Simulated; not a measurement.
A self-consistent single point of a (001) slab of CaBr2 (cut from a parent of space group no. 58; 12 atoms in the cell) with the unnamed code.

Level of theory: PBEsol, default PAW files made with PBE (plane waves; the unnamed code).

The change in words: vacuum of 10 angstrom (first run: 14 Å). Reference geometry:
```yaml
crystal:
  lattice:
    - [6.68825, 0.00000, 0.00000]
    - [0.00000, 6.94006, 0.00000]
    - [0.00000, 0.00000, 20.58139]
  atoms:
    - { symbol: Ca, position: [0.00000, 0.00000, 0.44671] }
    - { symbol: Ca, position: [0.50000, 0.50000, 0.34011] }
    - { symbol: Br, position: [0.27545, 0.32747, 0.44671] }
    - { symbol: Br, position: [0.72455, 0.67253, 0.44671] }
    - { symbol: Br, position: [0.77545, 0.17253, 0.34011] }
    - { symbol: Br, position: [0.22455, 0.82747, 0.34011] }
    - { symbol: Ca, position: [0.00000, 0.00000, 0.65989] }
    - { symbol: Ca, position: [0.50000, 0.50000, 0.55329] }
    - { symbol: Br, position: [0.27545, 0.32747, 0.65989] }
    - { symbol: Br, position: [0.72455, 0.67253, 0.65989] }
    - { symbol: Br, position: [0.77545, 0.17253, 0.55329] }
    - { symbol: Br, position: [0.22455, 0.82747, 0.55329] }
```

Reference input (self-consistent single point, DFT, PBEsol, plane waves, default PAW files made with PBE): basis.ecutwfc = 420 eV; kpoints.mp_grid.grid = 2 2 1; hamiltonian.xc = pbesol; hamiltonian.pseudopotentials = {kind: paw} (the program's default PAW files); scf.occupations.method = fermi_dirac; scf.occupations.width = 0.05 eV. This run's input differs from it in these lines:

Unnamed-code input:
```diff
@@ -5,16 +5,16 @@
     - [0.000000, 6.940058, 0.000000]
-    - [0.000000, 0.000000, 20.581390]
+    - [0.000000, 0.000000, 16.581393]
   atoms:
-    - { symbol: Ca, position: [0.000000, 0.000000, 0.446705] }
-    - { symbol: Ca, position: [0.500000, 0.500000, 0.340113] }
-    - { symbol: Br, position: [0.275450, 0.327470, 0.446705] }
-    - { symbol: Br, position: [0.724550, 0.672530, 0.446705] }
-    - { symbol: Br, position: [0.775450, 0.172530, 0.340113] }
-    - { symbol: Br, position: [0.224550, 0.827470, 0.340113] }
-    - { symbol: Ca, position: [0.000000, 0.000000, 0.659887] }
-    - { symbol: Ca, position: [0.500000, 0.500000, 0.553295] }
-    - { symbol: Br, position: [0.275450, 0.327470, 0.659887] }
-    - { symbol: Br, position: [0.724550, 0.672530, 0.659887] }
-    - { symbol: Br, position: [0.775450, 0.172530, 0.553295] }
-    - { symbol: Br, position: [0.224550, 0.827470, 0.553295] }
+    - { symbol: Ca, position: [0.000000, 0.000000, 0.433848] }
+    - { symbol: Ca, position: [0.500000, 0.500000, 0.301543] }
+    - { symbol: Br, position: [0.275450, 0.327470, 0.433848] }
+    - { symbol: Br, position: [0.724550, 0.672530, 0.433848] }
+    - { symbol: Br, position: [0.775450, 0.172530, 0.301543] }
+    - { symbol: Br, position: [0.224550, 0.827470, 0.301543] }
+    - { symbol: Ca, position: [0.000000, 0.000000, 0.698457] }
+    - { symbol: Ca, position: [0.500000, 0.500000, 0.566152] }
+    - { symbol: Br, position: [0.275450, 0.327470, 0.698457] }
+    - { symbol: Br, position: [0.724550, 0.672530, 0.698457] }
+    - { symbol: Br, position: [0.775450, 0.172530, 0.566152] }
+    - { symbol: Br, position: [0.224550, 0.827470, 0.566152] }
 basis:
```

The program printed (abridged):

```
SCF iter   1: F=—  HF=-29088.396708 eV  |F-HF|=—  |Δ(HF+E_count)|=         —  Δρ=1.50e-3  dr2=4.67e-2  ethr=1.77e-3  ⟨swp⟩=19.8  Hψ=1543  notcnv=0  defer=1
all-band conjugate gradients solve this SCF's bands
preconditioner: auto → Resta (q_TF=auto, 1.929 Å⁻¹)
SCF iter   2: F=—  HF=-29088.394040 eV  |F-HF|=—  |Δ(HF+E_count)|=   2.67e-3  Δρ=6.96e-4  dr2=6.71e-3  ethr=4.87e-5  ⟨swp⟩=3.2  Hψ=550  notcnv=0  defer=30
   [... lines left out ...]
SCF iter   4: F=—  HF=-29088.396064 eV  |F-HF|=—  |Δ(HF+E_count)|=   2.09e-4  Δρ=6.16e-5  dr2=4.93e-5  ethr=6.73e-7  ⟨swp⟩=2.2  Hψ=313  notcnv=0  defer=30
SCF iter   5: F=—  HF=-29088.396131 eV  |F-HF|=—  |Δ(HF+E_count)|=   6.69e-5  Δρ=1.49e-5  dr2=1.80e-6  ethr=5.13e-8  ⟨swp⟩=2.0  Hψ=334  notcnv=0  defer=30
SCF iter   6: F=—  HF=-29088.396133 eV  |F-HF|=—  |Δ(HF+E_count)|=   2.76e-6  Δρ=3.78e-6  dr2=1.18e-7  ethr=1.87e-9  ⟨swp⟩=2.0  Hψ=368  notcnv=0  defer=30
SCF iter   7: F=-29088.396134 eV  HF=-29088.396134 eV  |F-HF|=4.88e-9  |Δ(HF+E_count)|=   1.94e-7  Δρ=6.15e-7  dr2=5.28e-9  ethr=1.04e-10  ⟨swp⟩=15.5  Hψ=1242  notcnv=0
SCF 1 converged in 7 iterations: F = -29088.396134 eV  dr2 = 5.28e-9
Free energy (F): -29088.396134 eV
Internal energy: -29088.396134 eV  (E = F + TS)
E sigma→0 (E₀):  -29088.396134 eV
Fermi energy:    0.220831 eV
--- Forces (eV/Å), atoms counted from 1 ---
  atom   1  Ca     0.00000000     0.00000000    -0.27846419
  atom   2  Ca     0.00000000     0.00000000     1.16288678
  atom   3  Br     0.14752605     0.13167302    -0.20321407
  atom   4  Br    -0.14752605    -0.13167302    -0.20321407
  atom   5  Br    -0.31574794     0.45983747    -0.08317175
  atom   6  Br     0.31574794    -0.45983747    -0.08317175
  atom   7  Ca     0.00000000     0.00000000    -1.16288678
  atom   8  Ca     0.00000000     0.00000000     0.27846419
  atom   9  Br    -0.31574794    -0.45983747     0.08317175
   [... lines left out ...]
  atom  12  Br    -0.14752605     0.13167302     0.20321407
--- Stress (GPa, compression-positive) ---
       -1.226936       0.000000       0.000000
        0.000000      -1.591376       0.000000
        0.000000       0.000000      -1.058670
  P = ⅓ Tr σ = -1.2923 GPa (-12.923 kbar)
  The stress holds the Pulay correction. Without it, at fixed plane waves, as pw.x and ABINIT print it: P = -1.2975 GPa
```

The run converged in 7 iterations. Against the reference run the free energy stays essentially unchanged (within 1 meV/atom), the largest force hardly changes (1.165 to 1.163 eV/Å) and the gap on the mesh goes from 3.749 to 3.725 eV.

The starting cell comes from a database of computed structures (which also holds hypothetical and non-ambient phases and stackings), without a prior relaxation at this level. The slab is cut from that crystal, and its faces are unrelaxed. Its lattice was rescaled by up to half a per cent. Spin polarisation is off, though cut faces can carry moments; a gap of a slab can lie between surface states. Forces in this geometry exceed 1 eV/Å.
